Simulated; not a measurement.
**BeO with two functionals, strain tensor (xx, yy, zz, yz, xz, xy) = (−1.51, −1.60, +1.70, −0.46, +0.35, +0.77) %**

Consider BeO in the wurtzite structure (space group P6_3mc, No. 186; a = 2.712 Å, c = 4.405 Å). Axes: x lies along a and z along c of the hexagonal cell.

(Cell as relaxed with PBE.)

Levels (PAW): PBE (420 eV, no spin-orbit coupling); r2SCAN (500 eV, no SOC).

Each level relaxes its own structure.

```
base                     PBE   r2SCAN
-------------------  -------  -------
volume per atom      7.01 Å³  6.85 Å³
lattice parameter a  2.712 Å  2.690 Å
band gap             7.45 eV  8.55 eV
```

Now apply this change: the symmetric strain tensor [-0.0151 0.0077 0.0034; 0.0077 -0.0160 -0.0046; 0.0034 -0.0046 0.0170]; the atoms relax in the strained cell.

| quantity | PBE | r2SCAN |
|---|---|---|
| pressure (mean of the normal stresses, compression positive) | 3.26 GPa | 3.51 GPa |
| band gap | 7.44 eV | 8.54 eV |
| valence-band top at Γ (three highest levels, from the VBM) | 0.00, -0.10, -0.23 eV | 0.00, -0.11, -0.24 eV |
| energy relative to the base (free energy F) | +8.3 meV/atom | +8.8 meV/atom |

PBE's pressure lies 0.25 GPa below r2SCAN's; PBE's band gap lies 1.10 eV below r2SCAN's; PBE's energy relative to the base lies 0.5 meV/atom below r2SCAN's. Neither level is exact; r2SCAN is the comparison here, not a measurement.

No phonon test of stability was made.
